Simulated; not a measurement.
A bare Ag wire along [111], 13 atoms a period, relaxed period 6.787 Å, atoms relaxed at each strain.

```tsv
strain	energy (meV a period)	axial force (nN)
-0.015	+14.8	-0.44
+0.015	+12.9	+0.42
```

Level of theory: PBE (plane waves to 420 eV, PAW). Mesh 1×1×10. No spin polarisation. It repeats along c; a and b span vacuum. An idealised model, cut from the bulk lattice. It keeps the symmetry and period of its start, so it need not be a minimum against all distortions. Values not marked SOC lack spin–orbit coupling. Buckling under compression is shut out by symmetry and the short period. Energies are free energies at a Fermi–Dirac width of 0.05 eV, from the unstrained cell.

Largest distance between nuclei across the axis 5.7 Å.

Question: Work out the axial stiffness dF/dε in two ways, and what it means for a modulus.

Answer: From the forces: (+0.42 − (-0.44))/0.030 = 28.7 nN. From the energies: (E₊ + E₋)/(ε² c) = 0.0277 eV/(0.015² × 6.787 Å) = 18.14 eV/Å = 29.1 nN. The two agree to within 2 %. A modulus needs an area, which is a convention at this size: a disc as wide as the nuclei (5.7 Å) gives 112 GPa, one 2.5 Å wider 54 GPa.
